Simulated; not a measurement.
One thermal frame of KZnF3 (cubic perovskite), cell K8Zn8F24, with the crystal as the starting point [in the run: it stayed crystalline; mean temperature 308 K (target 300 K); density 3.74 g/cm³, volume +8 % from the start crystal's], 300 K, computed (plane waves, PAW) at several levels on the same positions and k-sampling (Γ only); no spin polarisation or spin-orbit coupling.

Warnings of the HSE06 run: stress exchange threshold loose, stress scf threshold loose. 

The frame comes from MD with PBE. The base level is PBE (cutoff 420 eV), whose static pressure on this k-sampling is 0.0 GPa. On the run's last frame a denser k-mesh moved the forces by 0.005 eV/Å rms, the static pressure by 0.00 GPa and the free energy by 0 meV/atom, which is about how far such values are converged. That check is the base level's; hybrids converge more slowly with the size of the cell. Differences between levels on one k-sampling err less than the absolute values. Cutoffs of the other levels: 500 eV for r2SCAN, the files' default (420 eV for most) otherwise. Volume per atom 14.34 Å³.

| level | static pressure less the base's (GPa) | rms force change from the base (eV/Å) | gap at the supercell's Γ (eV) | cost |
|---|---|---|---|---|
| PBE | 0 | 0 | 3.43 | (base) |
| r2SCAN | ? | 0.03 | ? | (not compared) |
| HSE06 | ? | ? | ? | (not compared) |

Complete the blanks.


- r2SCAN, static pressure less the base's (GPa): -4.2
- r2SCAN, gap at the supercell's Γ (eV): 4.17
- HSE06, static pressure less the base's (GPa): -2.4
- HSE06, rms force change from the base (eV/Å): 0.03
- HSE06, gap at the supercell's Γ (eV): 5.80

The program is a code for electronic structure.
